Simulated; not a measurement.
Starting geometry of a relaxation of a model of amorphous Si24O18C12N12H6, as a machine-learned potential (CHGNet) left it. It is a model cell: composition and starting density were chosen by hand, and all elements were melted together.

```
C2HN2O3Si4
1.0
    9.81276     0.00000     0.00000
    0.00000     9.81276     0.00000
    0.00000     0.00000     9.81276
Si O C N H
24 18 12 12 6
Cartesian
  1.75901   5.41405   5.59580
  8.14891   7.15117   4.46494
  8.39369   1.42073   8.72138
  3.66705   7.57108   6.29505
  0.92056   5.95925   7.74934
  4.91525   4.22340   3.59216
  8.26057   4.09321   7.23662
  7.53002   9.64849   2.57671
  4.16406   8.91970   9.58391
  3.22878   1.75772   2.36174
  3.33211   6.47762   9.33032
  5.31454   3.70347   6.21374
  2.59135   5.46091   2.27092
  6.58762   0.78995   0.20596
  1.97295   8.93622   8.34650
  7.81804   7.74083   9.78967
  3.36063   4.24023   9.24717
  0.99169   8.68645   4.83902
  4.26416   0.89189   7.27273
  5.28855   1.11751   4.36625
  7.56779   5.35792   2.13034
  8.86042   8.40850   7.15863
  0.67164   0.60799   3.20532
  1.81471   8.13028   1.57743
  8.26014   1.08798   6.07339
  8.96031   0.64753   2.60146
  4.54748   5.39405   9.03088
  2.32283   8.34912   5.69949
  6.40206   0.84746   3.22608
  3.77605   1.06080   3.77242
  9.19453   5.27555   7.89224
  6.10816   5.12940   2.95249
  0.74001   0.51915   4.83905
  7.53461   7.82747   8.13299
  8.54493   6.07644   3.28867
  1.55275   1.74723   2.45344
  5.61184   2.82883   4.69913
  8.06638   3.01317   8.44413
  7.33019   6.45098   0.90052
  5.08187   0.23939   8.77280
  2.39843   9.27447   0.24597
  7.49350   8.39620   3.59962
  9.64376   7.71206   9.63312
  2.53830   0.64864   7.58097
  4.48831   7.83847   1.18062
  5.31528   0.10387   5.95267
  3.78249   3.49230   2.32135
  3.29816   6.99462   1.37476
  3.30594   2.89802   8.06146
  0.48641   7.82694   8.23148
  8.51796   0.46831   7.11232
  2.23395   1.94180   8.11367
  3.56327   5.80864   5.67865
  1.11521   2.29093   8.92821
  1.33793   8.79361   3.08601
  0.21065   1.44364   9.45764
  0.45152   7.41993   0.90780
  9.36494   7.87313   5.46558
  5.00072   8.49209   5.73905
  3.48562   7.86812   8.19077
  4.45264   4.84045   5.20555
  3.20255   4.19850   1.25335
  2.04955   5.42018   8.96378
  6.61392   4.57239   6.89064
  4.44570   2.61389   7.22612
  7.24720   9.14621   0.93411
  6.35924   5.47989   7.28489
  5.83135   7.99594   5.40149
  0.98978   3.37315   9.04137
  5.45283   7.47873   1.55249
  6.34160   0.16262   6.34425
  0.18907   1.34329   0.66227
```

Calculation: PBE, scalar-relativistic without spin-orbit coupling (plane waves to 420 eV, PAW). Sampling: the zone centre alone; Fermi-Dirac width 0.02 eV; no spin polarisation. The cell may change its volume and shape.

Neighbours within Si-Si 2.60 Å, Si-O 2.04 Å, Si-C 2.19 Å, Si-N 2.06 Å, Si-H 1.70 Å, O-O 1.58 Å, O-C 1.70 Å, O-N 1.64 Å, O-H 1.16 Å, C-C 1.78 Å, C-N 1.68 Å, C-H 1.32 Å, N-N 1.70 Å, N-H 1.28 Å, H-H 0.90 Å count as bonded. Two cations that share two anions don't count as bonded, nor two that share one unless they lie closer than Si-Si 2.38 Å, Si-C 2.00 Å, C-C 1.63 Å.

Question: What does the relaxation do?

Answer: The energy falls by 162 meV/atom in 85 steps, and the largest force component goes from 2.39 to 0.017 eV/Å. Self-consistency was reached. The volume changes by +0.5 %, to 949.3 Å³ (the energy change holds a step of up to some meV/atom where a fresh plane-wave basis is taken at the new cell). Stress components of up to 0.0 GPa stay. Mean coordination at one set of cut-offs (metal atoms count anions alone where O, N, F or Cl are present): Si 3.62 to 3.92, O 2.11 to 2.00, C 3.25 to 3.25, N 3.00 to 2.92, H 1.00 to 1.00. A later run seeded with moments kept them and lay lower, so this end isn't the lowest state found.

Question: Which 12 atoms move most, and how (Å, apart from the cell's own change and a common shift)?

Answer: 
```csv
atom,dx,dy,dz
Si2,1.26,-1.46,0.52
H70,-0.88,1.48,0.79
H72,0.08,-0.87,-1.35
Si9,-0.27,1.27,0.56
O38,0.43,-0.18,-1.33
Si21,-0.26,1.09,0.52
C48,0.84,0.38,-0.40
O25,-0.25,-0.85,-0.42
Si13,0.70,0.65,-0.13
C44,0.31,-0.04,0.90
C45,-0.08,0.85,0.12
Si6,-0.43,0.74,-0.08
```
